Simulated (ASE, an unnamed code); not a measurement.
A thermal frame of CuZn (CsCl type; fully ordered), cell Zn27Cu27, started from the crystal [in the CHGNet run: it stayed crystalline; mean temperature 297 K (target 300 K); density 8.05 g/cm³, volume +4 % from the start crystal's], from MD with the machine-learned potential CHGNet 0.3.0 in ASE at 300 K. Computed with LDA (plane waves, PAW; the unnamed code).

```json
{
 "plane_wave_cutoff": "420 eV",
 "k-points": "one point, (1/4, 1/4, 1/4)",
 "Fermi-Dirac width": "0.086 eV",
 "spin": "not polarised; no spin-orbit coupling"
}
```

A check of the k-sampling: on the last frame of the same run a denser mesh moved the PBE forces by 0.035 eV/Å rms, the static pressure by 0.46 GPa and the free energy by 35 meV/atom. CHGNet's forces on these frames are only 0.68 times the DFT ones, so the atoms are displaced more than DFT's own dynamics would at this temperature.

```yaml
crystal:
  lattice:
    - [8.95453, 0.00000, 0.00000]
    - [0.00000, 8.95453, 0.00000]
    - [0.00000, 0.00000, 8.95453]
  atoms:
    - { symbol: Zn, position: [0.17693, 0.18318, 0.15231] }
    - { symbol: Cu, position: [0.01328, 0.00257, 0.98531] }
    - { symbol: Zn, position: [0.17483, 0.20884, 0.50459] }
    - { symbol: Cu, position: [0.01440, 0.04564, 0.34043] }
    - { symbol: Zn, position: [0.18575, 0.20980, 0.82301] }
    - { symbol: Cu, position: [0.03031, 0.02157, 0.66441] }
    - { symbol: Zn, position: [0.13338, 0.52212, 0.17053] }
    - { symbol: Cu, position: [0.97464, 0.35543, 0.03097] }
    - { symbol: Zn, position: [0.16308, 0.49245, 0.49917] }
    - { symbol: Cu, position: [0.01118, 0.33408, 0.33529] }
    - { symbol: Zn, position: [0.13633, 0.50083, 0.82911] }
    - { symbol: Cu, position: [0.95120, 0.32266, 0.67673] }
    - { symbol: Zn, position: [0.18021, 0.85732, 0.18803] }
    - { symbol: Cu, position: [0.00117, 0.70518, 0.98358] }
    - { symbol: Zn, position: [0.19475, 0.87472, 0.49887] }
    - { symbol: Cu, position: [0.00271, 0.68486, 0.33452] }
    - { symbol: Zn, position: [0.17777, 0.86341, 0.83729] }
    - { symbol: Cu, position: [0.01818, 0.66866, 0.63808] }
    - { symbol: Zn, position: [0.50991, 0.20010, 0.17893] }
    - { symbol: Cu, position: [0.34810, 0.03488, 0.01232] }
    - { symbol: Zn, position: [0.52144, 0.18820, 0.48469] }
    - { symbol: Cu, position: [0.33301, 0.04002, 0.34358] }
    - { symbol: Zn, position: [0.50847, 0.18535, 0.85390] }
    - { symbol: Cu, position: [0.34115, 0.04342, 0.65356] }
    - { symbol: Zn, position: [0.51173, 0.49130, 0.17240] }
    - { symbol: Cu, position: [0.32784, 0.35974, 0.00026] }
    - { symbol: Zn, position: [0.51217, 0.53309, 0.49275] }
    - { symbol: Cu, position: [0.33810, 0.35834, 0.33323] }
    - { symbol: Zn, position: [0.50934, 0.51057, 0.82883] }
    - { symbol: Cu, position: [0.37046, 0.34619, 0.65184] }
    - { symbol: Zn, position: [0.47723, 0.85245, 0.16900] }
    - { symbol: Cu, position: [0.30572, 0.65314, 0.98322] }
    - { symbol: Zn, position: [0.48723, 0.83285, 0.50336] }
    - { symbol: Cu, position: [0.32675, 0.66624, 0.32368] }
    - { symbol: Zn, position: [0.45238, 0.82123, 0.83513] }
    - { symbol: Cu, position: [0.31873, 0.66582, 0.64324] }
    - { symbol: Zn, position: [0.81577, 0.16045, 0.13712] }
    - { symbol: Cu, position: [0.66848, 0.98086, 0.97241] }
    - { symbol: Zn, position: [0.81779, 0.15110, 0.52461] }
    - { symbol: Cu, position: [0.67097, 0.01040, 0.34973] }
    - { symbol: Zn, position: [0.81209, 0.16368, 0.83977] }
    - { symbol: Cu, position: [0.62658, 0.99996, 0.68995] }
    - { symbol: Zn, position: [0.82767, 0.54482, 0.17310] }
    - { symbol: Cu, position: [0.67900, 0.38025, 0.97730] }
    - { symbol: Zn, position: [0.81853, 0.53571, 0.49468] }
    - { symbol: Cu, position: [0.71889, 0.32149, 0.32940] }
    - { symbol: Zn, position: [0.84602, 0.55310, 0.81329] }
    - { symbol: Cu, position: [0.67142, 0.34127, 0.68407] }
    - { symbol: Zn, position: [0.84248, 0.85421, 0.15713] }
    - { symbol: Cu, position: [0.66646, 0.69815, 0.99606] }
    - { symbol: Zn, position: [0.85026, 0.86311, 0.50649] }
    - { symbol: Cu, position: [0.65224, 0.70109, 0.31766] }
    - { symbol: Zn, position: [0.86176, 0.85902, 0.80391] }
    - { symbol: Cu, position: [0.66539, 0.71858, 0.67309] }
```

Task: Give the forces on atoms 5, 6, 12, 13, 19, 20, 25, 30, 35, 38, 40, 46, 48, 50, 53, 54 (eV/Å).

Result: 
```json
[
 {"atom": "Zn5", "Fx Fy Fz": "-0.432 -0.385 0.159"},
 {"atom": "Cu6", "Fx Fy Fz": "0.048 0.591 0.034"},
 {"atom": "Cu12", "Fx Fy Fz": "0.813 0.614 -0.148"},
 {"atom": "Zn13", "Fx Fy Fz": "-0.395 0.048 -0.494"},
 {"atom": "Zn19", "Fx Fy Fz": "0.135 -0.351 -0.336"},
 {"atom": "Cu20", "Fx Fy Fz": "-0.156 -0.262 -0.286"},
 {"atom": "Zn25", "Fx Fy Fz": "0.147 0.721 -0.108"},
 {"atom": "Cu30", "Fx Fy Fz": "-0.066 0.195 0.140"},
 {"atom": "Zn35", "Fx Fy Fz": "0.812 0.503 -0.052"},
 {"atom": "Cu38", "Fx Fy Fz": "-0.680 -0.312 0.330"},
 {"atom": "Cu40", "Fx Fy Fz": "-0.105 -0.413 -0.676"},
 {"atom": "Cu46", "Fx Fy Fz": "-0.260 0.442 0.082"},
 {"atom": "Cu48", "Fx Fy Fz": "-0.118 0.279 -0.539"},
 {"atom": "Cu50", "Fx Fy Fz": "-0.100 -0.290 -0.093"},
 {"atom": "Zn53", "Fx Fy Fz": "-0.404 -0.157 0.162"},
 {"atom": "Cu54", "Fx Fy Fz": "-0.034 -0.419 0.106"}
]
```
